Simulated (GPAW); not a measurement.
**Worked example: self-consistent single point of a (100) slab of WC (cut from a parent of space group no. 187; 8 atoms in the cell) in GPAW**

Method: PBE, GPAW PAW datasets PBE (gpaw-data 1.0.1) (plane waves; GPAW).

This input was run:

```python
from ase import Atoms
from gpaw import GPAW

atoms = Atoms(['W', 'W', 'W', 'W', 'C', 'C', 'C', 'C'],
              cell=[[2.873424, 0.000000, 0.000000],
                    [0.000000, 2.797416, 0.000000],
                    [0.000000, 0.000000, 23.261400]],
              scaled_positions=[[0.916667, 0.000000, 0.300928],
                                [0.416667, 0.000000, 0.409511],
                                [0.916667, 0.000000, 0.518099],
                                [0.416667, 0.000000, 0.626682],
                                [0.916667, 0.500000, 0.373318],
                                [0.416667, 0.500000, 0.481901],
                                [0.916667, 0.500000, 0.590489],
                                [0.416667, 0.500000, 0.699072]],
              pbc=(True, True, False))

calc = GPAW(mode={'name': 'pw', 'ecut': 950},
            xc='PBE',
            kpts={'size': (8, 8, 1), 'gamma': True},
            occupations={'name': 'marzari-vanderbilt', 'width': 0.1},
            nbands=-12,
            symmetry={'symmorphic': False, 'tolerance': 0.0005},
            poissonsolver={'dipolelayer': 'xy'},
            maxiter=120)

atoms.calc = calc

energy = atoms.get_potential_energy()
print('Energy (eV):', round(energy, 6))
forces = atoms.get_forces()
print('Forces (eV/Ang):')
print(forces.round(5))
```

Log, with long lists cut:

```
Input parameters:
  kpts: {gamma: True,
         size: (8, 8, 1)}
  maxiter: 120
  mode: {ecut: 950,
         name: pw}
  nbands: -12
  occupations: {name: marzari-vanderbilt,
                width: 0.1}
  poissonsolver: {dipolelayer: xy}
  symmetry: {symmorphic: False,
             tolerance: 0.0005}
  xc: PBE

species:
  W:
    name: Tungsten
    Z: 74.0
    valence: 14
    core: 60
    charge: 0.0
    file: W.PBE.gz

    # Using partial waves for W as LCAO basis

  C:
    name: Carbon
    Z: 6.0
    valence: 4
    core: 2
    charge: 0.0
    file: C.PBE.gz

    # Using partial waves for C as LCAO basis

Reference energy: -1759197.199082  # eV

Spin-paired calculation

Convergence criteria:
 Maximum [total energy] change in last 3 cyles: 0.0005 eV / valence electron
 Maximum integral of absolute [dens]ity change: 0.0001 electrons / valence electron
 Maximum integral of absolute [eigenst]ate change: 4e-08 eV^2 / valence electron
 Maximum number of scf [iter]ations: 120

Symmetries present (total): 4
Symmetries with fractional translations: 2
64 k-points: 8 x 8 x 1 Monkhorst-Pack grid + [1/16,1/16,0.000000]
25 k-points in the irreducible part of the Brillouin zone
       k-points in crystal coordinates                weights
   0:     0.00000000    0.00000000    0.00000000          1/64
   1:     0.00000000    0.12500000    0.00000000          2/64
   2:     0.00000000    0.25000000    0.00000000          2/64
   [... 7 lines left out ...]
          ...
  24:     0.50000000    0.50000000    0.00000000          1/64

Wave functions: Plane wave expansion
  Cutoff energy: 950.000 eV
  Number of coefficients (min, max): 12333, 12534
  Pulay-stress correction: 0.000000 eV/Ang^3 (de/decut=0.000000)

Occupation numbers: Marzari-Vanderbilt:
  width: 0.1000  # eV

Eigensolver

Densities:
  Coarse grid: 24*20*168 grid
  Fine grid: 48*40*336 grid
  Total Charge: 0.000000

Density mixing:
  Method: separate
  Backend: pulay
  Linear mixing parameter: 0.05
  old densities: 5
  Damping of long wavelength oscillations: 50

Hamiltonian:
  XC and Coulomb potentials evaluated on a 48*40*336 grid
  External potential:
    NoExternalPotential

XC parameters: PBE with 2 nearest neighbor stencil

Number of atoms: 8
Number of atomic orbitals: 68
Number of bands in calculation: 48
Number of valence electrons: 72
Bands to converge: occupied

Density initialized from atomic densities
  48 bands from LCAO basis set

Atomic positions and initial magnetic moments

Positions:
   0 W      2.633973    0.000000    7.000007    ( 0.0000,  0.0000,  0.0000)
   1 W      1.197261    0.000000    9.525799    ( 0.0000,  0.0000,  0.0000)
   2 W      2.633973    0.000000   12.051708    ( 0.0000,  0.0000,  0.0000)
   3 W      1.197261    0.000000   14.577501    ( 0.0000,  0.0000,  0.0000)
   4 C      2.633973    1.398708    8.683899    ( 0.0000,  0.0000,  0.0000)
   5 C      1.197261    1.398708   11.209692    ( 0.0000,  0.0000,  0.0000)
   6 C      2.633973    1.398708   13.735601    ( 0.0000,  0.0000,  0.0000)
   7 C      1.197261    1.398708   16.261393    ( 0.0000,  0.0000,  0.0000)

Unit cell:
           periodic     x           y           z      points  spacing
  1. axis:    yes    2.873424    0.000000    0.000000    24     0.1197
  2. axis:    yes    0.000000    2.797416    0.000000    20     0.1399
  3. axis:    no     0.000000    0.000000   23.261400   168     0.1385

  Lengths:   2.873424   2.797416  23.261400
  Angles:   90.000000  90.000000  90.000000

Effective grid spacing dv^(1/3) = 0.1324

     iter     time        total  log10-change:
                         energy   eigst   dens
iter:   1 --:--:--   -82.764854
iter:   2 --:--:--  -103.425465   -0.41  -1.00
iter:   3 --:--:--   -88.948201   -0.22  -0.76
iter:   4 --:--:--   -79.650271   -0.91  -0.91
iter:   5 --:--:--   -77.053762   -0.60  -1.13
iter:   6 --:--:--   -77.067529   -1.59  -1.43
   [... 6 lines left out ...]
iter:  13 --:--:--   -76.809678   -3.45  -2.09
iter:  14 --:--:--   -76.815421   -4.02  -2.27
iter:  15 --:--:--   -76.854173   -3.11  -2.23
iter:  16 --:--:--   -76.812958   -3.72  -2.05
iter:  17 --:--:--   -76.795194   -3.98  -2.21
iter:  18 --:--:--   -76.793945c  -4.04  -2.46
iter:  19 --:--:--   -76.791140c  -3.67  -2.59
iter:  20 --:--:--   -76.794115c  -3.99  -2.66
iter:  21 --:--:--   -76.790162c  -4.66  -2.51
iter:  22 --:--:--   -76.789313c  -4.70  -2.73
iter:  23 --:--:--   -76.788924c  -4.60  -2.86
   [... 3 lines left out ...]
iter:  27 --:--:--   -76.788653c  -5.29  -3.36
iter:  28 --:--:--   -76.788591c  -6.35  -3.37
iter:  29 --:--:--   -76.788574c  -6.12  -3.59
iter:  30 --:--:--   -76.788574c  -6.79  -3.85
iter:  31 --:--:--   -76.788567c  -6.93  -3.92
iter:  32 --:--:--   -76.788568c  -6.82  -4.30c
iter:  33 --:--:--   -76.788575c  -7.11  -4.19c
iter:  34 --:--:--   -76.788566c  -7.60c -3.90
iter:  35 --:--:--   -76.788566c  -8.29c -4.51c

Converged after 35 iterations.

Dipole moment: (11.868841, -0.000000, -0.088299) |e|*Ang

Energy contributions relative to reference atoms: (reference = -1759197.199082)

Kinetic:        +53.135413
Potential:      -60.123601
External:        +0.000000
XC:             -69.949236
Entropy (-ST):   +0.000621
Local:           +0.148238
SIC:             +0.000000
--------------------------
Free energy:    -76.788566
Extrapolated:   -76.788566

Dipole-layer corrected work functions: 4.933663, 6.921401 eV

Showing only first 2 kpts
 Kpt  Band  Eigenvalues  Occupancy
  0    34      2.53787    2.00000
  0    35      2.88285    2.02864
  0    36      3.95539    0.00000
  0    37      4.58430    0.00000

  1    34      2.91260    2.06518
  1    35      3.17215    0.27965
  1    36      3.51353    0.00000
  1    37      3.87242    0.00000

Fermi level: 3.12299

No gap
No difference between direct/indirect transitions
Energy (eV): -76.788566

Forces in eV/Ang:
  0 W     0.00000    0.00000    0.59174
  1 W     0.00000    0.00000    0.29864
  2 W     0.00000    0.00000   -0.35257
  3 W     0.00000    0.00000    2.70018
  4 C     0.00000    0.00000   -1.04288
  5 C     0.00000    0.00000   -0.23248
  6 C     0.00000    0.00000   -0.25564
  7 C     0.00000    0.00000   -1.71340
```

The run converged in 35 iterations.

The starting cell comes from a database of computed structures (which also holds hypothetical and non-ambient phases and stackings), without a prior relaxation at this level. The slab is cut from that crystal, and its faces are unrelaxed. Its lattice was rescaled in the plane by a random factor within 2.5 % of one. Spin-orbit coupling is off. Spin polarisation is off. Forces in this geometry exceed 1 eV/Å.

Cost on one core of a shared machine: roughly 10 min.
